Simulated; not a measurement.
## Ti: x(Hf) = 0.25, 8 atoms, Pmm2

Start from Ti in the hcp (Mg type) structure (space group P6_3/mmc, No. 194; a = 2.9391 Å, c = 4.6501 Å).

The other end (x = 1) is Hf in the hcp (Mg type) structure (space group P6_3/mmc, No. 194): 22.54 Å³/atom, gap zero.

Modification: Hf replaces 25.0 % of the Ti, ordered in a cell of 8 atoms (starting symmetry Pmm2) and fully relaxed.

Computed with an electronic-structure code, PBE, PAW, cutoff 420 eV, no spin-orbit coupling. Settings: 15×10×5 k-points, 0.05 eV Fermi–Dirac smearing, for the changed cell.

```csv
quantity,base,changed,shift
volume per atom,17.39 Å³,18.75 Å³,+1.36 Å³
density,4.57 g/cm³,7.13 g/cm³,+2.56 g/cm³
band gap,zero,zero,–
mixing energy (to 0.01 eV only: unlike meshes or grids),–,+0.04 eV/atom,–
deviation of the volume from the linear (Vegard-type) interpolation,–,+0.4 %,–
```

Final structure:

```yaml
crystal:
  lattice:
    - [3.03043, 0.00000, 0.00000]
    - [0.00000, 4.74339, 0.00000]
    - [0.00000, 0.00000, 10.43477]
  atoms:
    - { symbol: Hf, position: [0.00000, 0.00000, 0.84149] }
    - { symbol: Hf, position: [0.50000, 0.00000, 0.57760] }
    - { symbol: Ti, position: [0.00000, 0.00000, 0.32588] }
    - { symbol: Ti, position: [0.50000, 0.00000, 0.09064] }
    - { symbol: Ti, position: [0.50000, 0.50000, 0.92454] }
    - { symbol: Ti, position: [0.00000, 0.50000, 0.66685] }
    - { symbol: Ti, position: [0.50000, 0.50000, 0.40777] }
    - { symbol: Ti, position: [0.00000, 0.50000, 0.16524] }
```

Each cell is one ordered arrangement of few atoms, which overstates ordering effects compared with a random alloy. No phonon test of stability was made. All final runs are without spin polarisation.
